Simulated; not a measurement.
**Antifluorite Li2Se**

Calculation: PBEsol (PAW).

Run with plane-wave cutoff 520 eV, 10×10×10 k mesh, scalar-relativistic PAW data made under PBE.

Cell: measured lattice: a = b = c = 6.002 Å, α = β = γ = 90.00°.

```
Quantity                                          Value
---------------------------------------------  --------
elastic constant C11                           64.0 GPa
elastic constant C12                           15.1 GPa
elastic constant C44                           26.7 GPa
Voigt–Reuss–Hill bulk modulus                  31.4 GPa
Voigt–Reuss–Hill shear modulus (Hill average)  25.8 GPa
Young modulus                                  60.7 GPa
Poisson ratio                                     0.178
```

Note: the cell isn't this level's own, so it is under some stress, which shifts stiffness and frequencies.

Elastic constants are with the ions relaxed.

The computed numbers hold no vibrational or temperature effects.
